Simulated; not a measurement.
A computed series for LaAlO3: pressure series

The parent structure is LaAlO₃ in the cubic perovskite structure (space group Pm-3m, No. 221; a = 3.812 Å).

Cell and atoms are relaxed at each pressure.

Calculations: PBE (PAW, no spin-orbit coupling).

Computed cases, in order: pressure −2 GPa; pressure −1 GPa; 0 GPa (base); pressure 1.8 GPa; pressure 4.2 GPa; pressure 9 GPa; pressure 18 GPa; pressure 30 GPa; pressure 45 GPa; pressure 60 GPa.

Question: Between which two neighbouring cases does the gap turn between direct and indirect?

Answer: Between pressure 18 GPa (3.64 eV, indirect, R → Γ) and pressure 30 GPa (3.70 eV, direct at Γ). The whole series: pressure −2 GPa: 3.48 eV, indirect, R → Γ; pressure −1 GPa: 3.49 eV, indirect, R → Γ; 0 GPa (base): 3.50 eV, indirect, R → Γ; pressure 1.8 GPa: 3.52 eV, indirect, R → Γ; pressure 4.2 GPa: 3.54 eV, indirect, R → Γ; pressure 9 GPa: 3.58 eV, indirect, R → Γ; pressure 18 GPa: 3.64 eV, indirect, R → Γ; pressure 30 GPa: 3.70 eV, direct at Γ; pressure 45 GPa: 3.71 eV, direct at Γ; pressure 60 GPa: 3.71 eV, direct at Γ.

Load acts through the strain it causes; cell and atoms are relaxed under it. No phonon test of stability was made. Competing high-pressure phases were not computed. Many cubic perovskites are stable only at high temperature; tilts and polar distortions were not tested.
